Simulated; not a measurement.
Base system: Zr2BSe (space group P6_3/mmc, No. 194; a = 3.572 Å, c = 12.719 Å; Cr2AlC-type MAX-phase structure, built by putting the elements on the sites of a known structure type).

(Cell as relaxed with PBE.)

Levels (PAW): PBE (420 eV, spin-orbit coupling left out); PBEsol (420 eV, no spin-orbit coupling).

Each level relaxes its own structure.

```
quantity                  PBE    PBEsol
-------------------  --------  --------
volume per atom      17.57 Å³  17.01 Å³
lattice parameter a   3.572 Å   3.534 Å
lattice parameter c  12.719 Å  12.578 Å
band gap                 zero      zero
```

PBE's volume per atom lies 0.566 Å³ above PBEsol's (3.3 %); PBE's lattice parameter a lies 0.038 Å above PBEsol's (1.1 %); PBE's lattice parameter c lies 0.141 Å above PBEsol's (1.1 %); the two agree on the band gap. Neither level is exact; PBEsol is the comparison here, not a measurement.

Stability against distortions was not tested. All final runs are without spin polarisation.
